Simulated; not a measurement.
This input is the reference run, YN in the rock salt structure (space group Fm-3m, No. 225), computed with plane-wave PAW DFT at the PBEsol level (420 eV), no spin-orbit coupling:

Input:
```yaml
crystal:
  lattice:
    - [0, 2.4280558638, 2.4280558638]
    - [2.4280558638, 0, 2.4280558638]
    - [2.4280558638, 2.4280558638, 0]
  atoms:
    - { symbol: Y, position: [0.5, 0.5, 0.5] }
    - { symbol: N, position: [0, 0, 0] }
basis: { ecutwfc: 420, ecutrho_ratio: 4, xc_grid: 2, fft_grid_basis: typed }
kpoints: { mp_grid: { grid: [12, 12, 12] } }
hamiltonian:
  xc: pbesol
  dispersion: none
  pseudopotentials: { kind: paw }
scf: { occupations: { method: fermi_dirac, width: 0.05 }, convergence: { dr2_threshold: 0.0000000002 } }
output: { forces: true, stress: true }
checkpoint: { write: state.ck, write_every: 1000 }
```

Write the input for this change: a pure shear with ε_xy = ε_yx = -0.0058, atoms relaxed at fixed cell.


Input:
```yaml
crystal:
  lattice:
    - [-0.014082724, 2.4280558638, 2.4280558638]
    - [2.4280558638, -0.014082724, 2.4280558638]
    - [2.4139731398, 2.4139731398, 0]
  atoms:
    - { symbol: Y, position: [0.5, 0.5, 0.5] }
    - { symbol: N, position: [0, 0, 0] }
basis: { ecutwfc: 420, ecutrho_ratio: 4, xc_grid: 2, fft_grid_basis: typed }
kpoints: { mp_grid: { grid: [12, 12, 12] } }
hamiltonian:
  xc: pbesol
  dispersion: none
  pseudopotentials: { kind: paw }
scf: { occupations: { method: fermi_dirac, width: 0.05 }, convergence: { dr2_threshold: 0.0000000002 } }
relax: { f_tol: 0.005, max_steps: 50 }
output: { forces: true, stress: true }
checkpoint: { write: state.ck, write_every: 1000 }
```
This is the input that was run.

The cells carry an imposed strain or load. Stability against distortions was not tested. The base started in Pnma and relaxed to Fm-3m at this level.
